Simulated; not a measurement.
This concerns the energy of Ge2N8Si4 over its parted end members. Reaction: 1/3 Ge3N4 (Fd-3m) + 2/3 Si3N4 (Fd-3m) → Si2GeN4 (spinel). Negative: the products are lower in energy. The value is per atom of the right-hand side.

Si2GeN4 (spinel, Fd-3m), 14 atoms in the cell; all three cells here derive from one spinel structure in a database of computed structures, with Si and Ge set on its metal sites and the cell relaxed (here Ge is on the tetrahedral and Si on the octahedral sites), k-point mesh 8×8×8 on the run's own vectors.
```
GeN4Si2
1.0
    0.00000     3.97707     3.97707
    3.97707     0.00000     3.97707
    3.97707     3.97707     0.00000
Si Ge N
4 2 8
Direct
  0.62500   0.62500   0.62500
  0.62500   0.12500   0.62500
  0.12500   0.62500   0.62500
  0.62500   0.62500   0.12500
  0.00000   0.00000   0.00000
  0.25000   0.25000   0.25000
  0.38676   0.38676   0.83971
  0.86324   0.86324   0.86324
  0.38676   0.83971   0.38676
  0.41029   0.86324   0.86324
  0.83971   0.38676   0.38676
  0.86324   0.41029   0.86324
  0.38676   0.38676   0.38676
  0.86324   0.86324   0.41029
```

Ge3N4 (Fd-3m), 14 atoms in the cell; the same spinel structure with Ge on all metal sites, k-point mesh 8×8×8 on the run's own vectors.
```xyz
14
Lattice="0.0000 4.1564 4.1564 4.1564 0.0000 4.1564 4.1564 4.1564 0.0000" Properties=species:S:1:pos:R:3 pbc="T T T"
Ge     5.1955     5.1955     5.1955
Ge     3.1173     5.1955     3.1173
Ge     5.1955     3.1173     3.1173
Ge     3.1173     3.1173     5.1955
Ge     0.0000     0.0000     0.0000
Ge     2.0782     2.0782     2.0782
N      5.1272     5.1272     3.1855
N      7.2054     7.2054     7.2054
N      5.1272     3.1855     5.1272
N      7.2054     5.2637     5.2637
N      3.1855     5.1272     5.1272
N      5.2637     7.2054     5.2637
N      3.1855     3.1855     3.1855
N      5.2637     5.2637     7.2054
```

Si3N4 (Fd-3m), 14 atoms in the cell; the same spinel structure with Si on all metal sites, k-point mesh 8×8×8 on the run's own vectors.
```
CELL_PARAMETERS angstrom
      0.00000     3.89467     3.89467
      3.89467     0.00000     3.89467
      3.89467     3.89467     0.00000
ATOMIC_POSITIONS crystal
  Si 0.62500 0.62500 0.62500
  Si 0.62500 0.12500 0.62500
  Si 0.12500 0.62500 0.62500
  Si 0.62500 0.62500 0.12500
  Si 0.00000 0.00000 0.00000
  Si 0.25000 0.25000 0.25000
  N  0.38246 0.38246 0.85263
  N  0.86754 0.86754 0.86754
  N  0.38246 0.85263 0.38246
  N  0.39737 0.86754 0.86754
  N  0.85263 0.38246 0.38246
  N  0.86754 0.39737 0.86754
  N  0.38246 0.38246 0.38246
  N  0.86754 0.86754 0.39737
```

Plane-wave PAW calculations with the program, its default PAW set, cutoff 420 eV. The structures are at rest with PBE; other levels are single points on them. HSE06 runs on coarser k-point meshes, mended by the PBE difference between the two meshes. Neutral cells; Fermi-Dirac smearing of at most 0.05 eV in the solids, energies taken to zero width. The lattices are those relaxed with PBE, so at other levels the solids can be strained. A dispersion term (D3(BJ), or D4 for r2SCAN) was computed beside these levels and is taken off wherever the name lacks it. Nuclei at rest; no vibrational terms. The structures are the rest points that the relaxations reached, not proven lowest.

Q: Predict the value from HSE06.

A: -55 meV/atom, for 1/3 Ge3N4 (Fd-3m) + 2/3 Si3N4 (Fd-3m) → Si2GeN4 (spinel).
